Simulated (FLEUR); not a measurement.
Tetragonal strain at fixed volume: zinc-blende BN (space group 216) (FLEUR, LDA)

```xyz
2
Lattice="0.0000 1.7474 1.8853 1.7474 0.0000 1.8853 1.7474 1.7474 0.0000" Properties=species:S:1:pos:R:3 pbc="T T T"
B      0.0000     0.0000     0.0000
N      2.6211     2.6211     2.8279
```

Level of theory: LDA (Vosko-Wilk-Nusair), all-electron FLAPW (FLEUR), scalar-relativistic valence in FLEUR. Settings: Kmax = 5.02 1/bohr; GmaxXC = 20.1 1/bohr; xcFunctional = vwn; jspins = 1; l_soc = F; mode = hist; fermiSmearingEnergy = 0.00036749 Htr; mesh (inpgen div1-3) = 18 18 18; inpgen gamma flag = true; Gmax = 20.1 1/bohr; numbands = 0; maxIterBroyd = 40; imix = Anderson; alpha = 0.05; precondParam = 0; minDistance = 1e-05 me/bohr^3. The cell above is the first row's. The rows deform the cubic crystal at fixed volume: two cube axes by 1 + δ, the third by (1 + δ)⁻². E is the free energy at the stated smearing above the cubic cell, and y = E/δ². In all rows fractional positions and the k mesh are held.

```csv
δ (%),y (meV/atom per %²)
-2.5,?
-2.0,7.324
-1.5,7.172
-1.0,7.027
1.0,6.464
1.5,6.396
2.0,6.281
2.5,6.172
```

Problem. Using a straight line, estimate the missing y at δ = -2.5 from the other rows, showing the fit.

Solution. Means: δ 0.35714, y 6.6909. About the means, the sum of products is -5.1101 and the sum of squares of δ is 19.857; the slope is their ratio. Least squares gives y = 6.7828 - 0.25735·δ. Residuals (row less fit): 0.0265, 0.0032, -0.0131, -0.0614, -0.0008, 0.0129, 0.0326; standard error 0.0343 (degrees of freedom: 5). To second order E = 3(C11 - C12)·V·δ², so the intercept gives, with V = 5.756 Å^3/atom and δ in per cent, C11 - C12 = 6.7828 × 10⁴ × 0.160218 / (3 × 5.756) = 629 GPa. The slope measures the third-order term; a fourth-order term enters the intercept as a small bias. At the withheld row, y = 6.7828 - 0.25735 × (-2.5) = 7.4262 meV/atom per %². The calculation gives 7.472 meV/atom per %², 0.0458 meV/atom per %² above the prediction (3.5 % of the range of y in the table). The row lies outside the fitted rows, so this is an extrapolation. From the scatter of the fitted rows alone, a prediction at this place has a standard error of 0.0428 meV/atom per %², so the miss is 1.1 times that.

Carrying the step between the two nearest rows on in a straight line would have given 7.476, off by only 0.004, so here the last step does better than the line through all rows. The reference cell has the volume at which an earlier scan in this program and functional put its minimum by a fit (its basis settings may differ). The runs keep the symmetry of the cell, so they don't test it for distortions. Values depend on the basis (sphere radii, cutoffs, local orbitals), which need not be converged. Cutoffs and mesh are single choices, not tested for convergence of this quantity. The row at δ = 1.0 lies off the smooth trend of its neighbours (residual -0.0614): small numerical errors in E are magnified by the division by δ² at small strain, so the last two digits of y aren't physical there. Series in which a gap closes are not shown. Strain series were run only where this level's volume lies within 10 % of a first guess from the measured size.
